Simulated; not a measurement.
For CaF₂ (model structure, started from the HfO2 type, Fm-3m, No. 225, 12 atoms in the cell), PBE (PAW) gives:

```
Property                              Result
------------------------------  ------------
equilibrium lattice constant a       5.511 Å
cohesive energy                 5.33 eV/atom
```

Task: What does r²SCAN+rVV10 (PAW) give for the same quantities?

Result: 
- lattice constant a: 5.417 Å (falls by 1.7 %)
- cohesive energy: 5.62 eV/atom (rises by 0.29 eV/atom)

Changes are worked out from the printed values.

Unless a cell is named, each level is at its own relaxed cell (PBE 13.95, r²SCAN+rVV10 13.25 Å³/atom).

The program's density-functional and Hartree–Fock values are scalar-relativistic unless marked +SOC, with PAW data made under PBE.

A model structure was made by putting elements into a prototype or built by hand; here it ended with the formula and space group of a phase in our tables.

The program is an electronic-structure code.
